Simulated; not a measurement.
Eu on the Sr site in rock-salt SrO

These are PBE, PAW (plane waves to 420 eV) values and carry that method's errors. A supercell of 64 sites (2×2×2 repeats of a cell of 8 atoms) was used; the energies come from a 2×2×2 shifted sampling of its zone. Site at the start: the Sr site. Charged cells carry a point-charge image correction with potential alignment at far atoms. Dielectric constants: PBE linear response of the host. Host gap at this level: 3.33 eV. These values are not converged in cell size to better than tenths of an eV. The semilocal functional narrows the gap, so deep levels can fall outside it. Spin–orbit coupling is left out, and no Hubbard U is applied to the open shells. Each state is the lowest found from its start.

Formation energies E_f are given with the Fermi level at the valence-band maximum. Chemical conditions: O-rich (Δμ(Sr) = -5.44 eV, Δμ(Eu) = -5.59 eV, bounded by EuO (Fm-3m); only phases computed here count, gases as isolated molecules at 0 K); Sr-rich (Δμ(Sr) = 0.00 eV, Δμ(Eu) = -0.15 eV, bounded by EuO (Fm-3m); only phases computed here count, gases as isolated molecules at 0 K). Reference phases: Eu: bcc Eu, ferromagnetic, Sr: fcc Sr.

Charges with a result: +1, 0, −1. Others weren't obtained, and one of them could lie lower, also by skipping a charge.

| charge | moment (μB) | point group | largest move off a lattice site (Å) | image correction with alignment (eV) | E_f, O-rich (eV) | E_f, Sr-rich (eV) |
|---|---|---|---|---|---|---|
| +1 | 6.0 | Oh | 0.17 | 0.17 | -1.57 | -1.57 |
| 0† | 7.0 | – | 0.03 | 0.00 | 0.19 | 0.19 |
| −1† | 8.0 | – | 0.03 | – | – | – |

† Not settled in this cell, so no level is given: charge 0: Eu²⁺ with a half-filled 4f shell, which adds no carriers to the host, but its filled level wasn't confirmed as localised; charge −1: a level filled in part, level within 0.1 eV of a band edge or past it.

Point groups are those of the whole cell at tolerances of 0.03 and 0.1 Å ("near" where only the looser one holds); none is given for unsettled states.

Starting moments that weren't kept: charge −1 began with 6 μB and ended with 8.0.

All states together cost around 110 core-minutes (rough).
